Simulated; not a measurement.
**A computed series for W: response to strain**

Start from W in the bcc (W type) structure (space group Im-3m, No. 229; a = 3.169 Å; relaxed with 0.1 eV smearing). Axes: x, y, z lie along the cube axes.

Strains are applied to the cell and any free atomic positions relax.

All numbers come from r2SCAN, spin-orbit coupling left out.

Candidates:
(a) tensor shear ε_xy = +1.71 %
(b) tensor shear ε_xy = +0.86 %
(c) tensor shear ε_xy = +2.00 %
(d) tensor shear ε_xy = +0.57 %

Notes on the quantities. energy relative to the base: free energy F.

Task: Order them by energy relative to the base, highest first.

Result: (c) tensor shear ε_xy = +2.00 % (+12 meV/atom), (a) tensor shear ε_xy = +1.71 % (+8.8 meV/atom), (b) tensor shear ε_xy = +0.86 % (+2.2 meV/atom), (d) tensor shear ε_xy = +0.57 % (+1.0 meV/atom)

Stability against distortions was not tested. All final runs are without spin polarisation.
